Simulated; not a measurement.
## ZnSe: response to strain

Consider ZnSe in the zinc blende structure (space group F-43m, No. 216).

```
CELL_PARAMETERS angstrom
      0.00000     2.86650     2.86650
      2.86650     0.00000     2.86650
      2.86650     2.86650     0.00000
ATOMIC_POSITIONS crystal
  Zn 0.00000 0.00000 0.00000
  Se 0.25000 0.25000 0.25000
```

Cartesian axes are those of the cell as printed.

Strains are applied to the cell and any free atomic positions relax; under biaxial strain the out-of-plane vector relaxes too.

Level of theory: PBE (plane waves to 420 eV, PAW, no spin-orbit coupling).

```tsv
biaxial strain, plane normal [001], relaxed out of plane (%)	out-of-plane strain (%)
-3	3.33
-2.5	2.77
-2	2.23
-1.5	?
-1	1.12
-0.5	0.56
0	0.00
```

### Question
Fit ε⊥ = −νε + γε² (strains in %) to the rows shown and predict the withheld row.

### Answer
Least squares on the printed values gives ν = 1.12 (the biaxial Poisson response) and γ = -0.005 (largest residual 0.01 %); this predicts 1.67 %, and the run gives 1.67 %, in agreement.

Whether these cells are dynamically stable was not tested.

The program is a first-principles code.
